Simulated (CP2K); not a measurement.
A self-consistent single point of Bi₂Te₃ (Cm, 5 atoms in the cell) with CP2K.

Level of theory: PBE, GPW, DZVP-MOLOPT-SR-GTH basis, GTH-PBE potentials (GTH_POTENTIALS) in CP2K.

The change in words: 1 x 1 x 1 supercell, one Bi atom moved by 0.02 angstrom along z. Reference geometry:
```xyz
5
Lattice="10.5256 0.0000 0.0000 9.6051 4.3046 0.0000 9.6051 2.0539 3.7830" Properties=species:S:1:pos:R:3 pbc="T T T"
Bi    11.8943     2.5434     1.5132
Bi    17.8415     3.8151     2.2698
Te     0.0000     0.0000     0.0000
Te     6.2445     1.3353     0.7944
Te    23.4913     5.0232     2.9886
```

Reference input (self-consistent single point, DFT PBE, GPW, DZVP-MOLOPT-SR-GTH basis, GTH-PBE potentials (GTH_POTENTIALS)): CUTOFF = 400 Ry; REL_CUTOFF = 60 Ry; SMEAR/METHOD = FERMI_DIRAC; ELECTRONIC_TEMPERATURE = 116.05 K; KPOINTS/SCHEME = MONKHORST-PACK 3 3 3; XC_FUNCTIONAL = PBE; Bi/BASIS_SET = DZVP-MOLOPT-SR-GTH-q5; Bi/POTENTIAL = GTH-PBE-q5; Te/BASIS_SET = DZVP-MOLOPT-SR-GTH-q6; Te/POTENTIAL = GTH-PBE-q6; METHOD = GPW; EPS_DEFAULT = 1e-11. This run's input differs from it in these lines:

```diff
@@ -70,3 +70,3 @@
       SCALED
-      Bi       0.40000000     0.40000000     0.40000000
+      Bi       0.39747700     0.39747700     0.40528700
       Bi       0.60000000     0.60000000     0.60000000
```

Log, with long lists cut:

```
 SCF WAVEFUNCTION OPTIMIZATION

  Step     Update method      Time    Convergence         Total energy    Change
     1 NoMix/Diag. 0.20E+00      -     2.15497407       -35.7373717360 -3.57E+01
     2 Broy./Diag. 0.20E+00      -     0.02711341       -35.6042336400  1.33E-01
     3 Broy./Diag. 0.20E+00      -     0.09650044       -35.6025719098  1.66E-03
     4 Broy./Diag. 0.20E+00      -     0.00738459       -35.6951042653 -9.25E-02
     5 Broy./Diag. 0.20E+00      -     0.01233720       -35.6268628985  6.82E-02
     6 Broy./Diag. 0.20E+00      -     0.00237820       -35.6149124502  1.20E-02
   [... 4 lines left out ...]
    11 Broy./Diag. 0.20E+00      -     0.00004665       -35.5921486324 -1.25E-03
    12 Broy./Diag. 0.20E+00      -     0.00000216       -35.5922766488 -1.28E-04
    13 Broy./Diag. 0.20E+00      -     0.00000793       -35.5922835123 -6.86E-06
    14 Broy./Diag. 0.20E+00      -     0.00000066       -35.5922841666 -6.54E-07
  *** SCF run converged in    14 steps ***

  Overlap energy of the core charge distribution:               0.00000000010540
  Self energy of the core charge distribution:                -76.29838004456829
  Core Hamiltonian energy:                                     15.36634061150284
  Hartree energy:                                              33.46118215703198
  Exchange-correlation energy:                                 -8.12142689029971
  Electronic entropic energy:                                  -0.00000000041359
  Fermi energy:                                                 0.16831554262158

  Total energy:                                               -35.59228416664136
  Total energy (extrapolated to T->0):                        -35.59228416643456

   [... lines left out ...]

 STRESS| Analytical stress tensor [bar]
 STRESS|                        x                   y                   z
 STRESS|      x        1.36163599415E+04  -2.66062877728E+03  -9.33973840354E+02
 STRESS|      y       -2.66062877728E+03   2.54900356213E+04  -1.99710873259E+02
 STRESS|      z       -9.33973840354E+02  -1.99710873259E+02   2.54420242394E+04
 STRESS| 1/3 Trace                                             2.15161399340E+04
```

The run converged in 14 iterations. Against the reference run the free energy is nearly the same (within 1 meV/atom), the pressure moves little (2.14 to 2.15 GPa), the largest force goes from 0.075 to 0.081 eV/Å and the gap on the mesh moves little (0.292 to 0.291 eV).

The starting cell has typed, rounded lattice constants, without a prior relaxation at this level. Its lattice was rescaled by up to half a per cent. For this run, on top of that: 1 x 1 x 1 supercell, one Bi atom moved by 0.02 angstrom along z. Spin-orbit coupling is off. Values carry the incompleteness of an atom-centred basis.

Cost on one core of a shared machine: roughly 5 min.
